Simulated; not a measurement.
# Short convergence ladders for InN (P3m1, 4 atoms in the cell)

```
CELL_PARAMETERS angstrom
      1.76115    -3.05040     0.00000
      1.76115     3.05040     0.00000
      0.00000     0.00000     5.67150
ATOMIC_POSITIONS crystal
  In 0.66667 0.33333 0.50882
  In 0.33333 0.66667 0.00000
  N  0.66667 0.33333 0.87900
  N  0.33333 0.66667 0.37900
```

Base method: PBE (plane waves, PAW).

Base settings: basis.ecutwfc = 420 eV; kpoints.mp_grid.grid = 8 8 5; hamiltonian.xc = pbe; hamiltonian.pseudopotentials = {kind: paw} (the program's default PAW files); scf.occupations.method = fermi_dirac; scf.occupations.width = 0.05 eV.

The count of work is k-points × plane waves × bands × iterations; it is no time. 

**The cutoff for other potential files**

Level: DFT, PBE, plane waves, harder PAW files (source: dft).

In this ladder: hamiltonian.pseudopotentials = {kind: paw, source: dft}.

The second cell is the first with its lattice scaled by 0.98.

The mesh stays at the base's, so the ladder's end is converged at best in this setting alone.

The first pressure column holds the program's estimate of the finite-basis (Pulay) stress, which hides part of the cutoff error; the other is without it.

Only quantities that move along the ladder and can be compared are tabulated.

| basis.ecutwfc | free energy less the last step's (meV/atom) | energy of the compressed cell less the first (meV/atom) | pressure (GPa) | pressure without the Pulay estimate (GPa) | largest difference of a force vector from the last step's (eV/Å) | count of work / last |
|---|---|---|---|---|---|---|
| 390 eV | 2129.21 | 80.82 | 8.27 | -113.90 | 0.021 | 0.11 |
| 480 eV | 327.12 | 73.92 | 7.78 | -14.93 | 0.009 | 0.15 |
| 610 eV | 26.31 | 70.43 | 7.54 | 5.44 | 0.000 | 0.21 |
| 740 eV | 2.31 | 70.37 | 7.50 | 7.28 | 0.000 | 0.28 |
| 870 eV | 0.33 | 70.38 | 7.51 | 7.49 | 0.000 | 0.36 |
| 1045 eV | 0.20 | 70.38 | 7.51 | 7.50 | 0.000 | 0.47 |
| 1305 eV | 0.07 | 70.38 | 7.51 | 7.50 | 0.000 | 0.65 |
| 1740 eV | 0.00 | 70.37 | 7.51 | 7.50 | 0.000 | 1.0 |

Coarsest basis.ecutwfc that holds the energy of the compressed cell less the first within 2 meV/atom of the last step, with all finer ones: 610 eV, at 0.21 of the last step's count of work; the step before is off by 3.5 meV/atom.

Coarsest basis.ecutwfc that holds the free energy within 2 meV/atom of the last step, with all finer ones: 870 eV, at 0.36 of the last step's count of work; the step before is off by 2.3 meV/atom.

Coarsest basis.ecutwfc that holds the forces within 0.01 eV/Å of the last step, with all finer ones: 480 eV, at 0.15 of the last step's count of work; the step before is off by 0.021 eV/Å.

The energy difference between the two cells stays within 1 meV/atom of the last step's from 610 eV on, the total only from 870 eV on: much of the error is common to both cells and cancels.

At the lowest cutoff the pressure without the Pulay estimate lies 121 GPa under the last step's, the usual sign of Pulay stress in an incomplete plane-wave basis.

**The density cutoff**

The mesh stays at the base's, so the ladder's end is converged at best in this setting alone.

Only quantities that move along the ladder and can be compared are tabulated.

| basis.ecutrho_ratio | pressure (GPa) |
|---|---|
| 2 | 7.58 |
| 3 | 7.47 |
| 4 | 7.47 |
| 5 | 7.47 |
| 6 | 7.47 |
| 8 | 7.47 |
| 10 | 7.47 |
| 12 | 7.47 |
| 16 | 7.47 |

Coarsest basis.ecutrho_ratio that holds the pressure within 0.05 GPa of the last step, with all finer ones: 3; the step before is off by 0.11 GPa.

On the base run: the starting cell has typed, rounded lattice constants, without a prior relaxation at this level. Its lattice was rescaled by up to half a per cent. One atom was moved a little off its site on purpose. In the base run, with a pressure of about 7 GPa the cell is away from its equilibrium volume at this level. The run gives no clean gap (levels at the Fermi energy touch, overlap or are partly filled at this smearing), which alone does not show that the compound is a metal.

Keys are those of the program.
